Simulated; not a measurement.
Consider BaTiO$_{3}$ (space group P4mm, No. 99).

```yaml
crystal:
  lattice:
    - [3.98510, 0.00000, 0.00000]
    - [0.00000, 3.98510, 0.00000]
    - [0.00000, 0.00000, 4.20426]
  atoms:
    - { symbol: Ti, position: [0.50000, 0.50000, 0.45787] }
    - { symbol: Ba, position: [0.00000, 0.00000, 0.94066] }
    - { symbol: O, position: [0.50000, 0.50000, 0.88874] }
    - { symbol: O, position: [0.50000, 0.00000, 0.40937] }
    - { symbol: O, position: [0.00000, 0.50000, 0.40937] }
```

Cartesian axes are those of the cell as printed.

The values are results of PBE (PAW; 420 eV plane waves; no SOC), earlier PAW set, not measurements.

For the base:

- Volume per atom: 13.35 Å³
- Pressure: 0.00 GPa

Perturbation: compressive biaxial strain of 4.36 % in the plane normal to [001], as in epitaxy on a mismatched substrate; the out-of-plane cell vector and the atoms relax.

Problem. Estimate the effect on the volume per atom.

Solution. The volume per atom rises by 0.743 Å³ to 14.10 Å³. This is no ordinary elastic response: the out-of-plane cell vector stretches from 4.20 to 4.85 Å, into a strongly elongated (supertetragonal) state. PBE is known to exaggerate such elongation in ferroelectric perovskites.

Problem. Predict the new energy relative to the base.

Solution. The energy grows by 27 meV/atom.

Problem. What does the calculation give for the pressure after the change?

Solution. The pressure (mean of the normal stresses, compression positive) goes from zero to 3.40 GPa.

No phonon test of stability was made. The final runs are not spin-polarised.
